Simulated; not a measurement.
The reference is Te (space group P3_121, No. 152; a = 4.317 Å, c = 5.955 Å; made of chains).

Modification: full substitution Te → Ru; the structure is relaxed again.

Levels (PAW): PBEsol (420 eV, no spin-orbit coupling); PBEsol+SOC (420 eV, with spin-orbit coupling).

The geometry is relaxed with PBEsol.

| Item | Result |
|---|---|
| PBEsol pressure | 0.0 GPa |

With PBEsol+SOC at the same geometry, the pressure goes from zero to 0.2 GPa.

Single points use the geometry relaxed with PBEsol. The spin-orbit shifts are approximate. Whether these cells are dynamically stable was not tested. The runs without spin-orbit coupling are not spin-polarised. On relaxing, Ru left the chain structure of Te and became face-centred cubic (Fm-3m, a = 3.769 Å), so both pressures are those of fcc Ru. No dispersion term is included in the PBEsol runs. This is not the structure that Ru has at room temperature and ambient pressure.
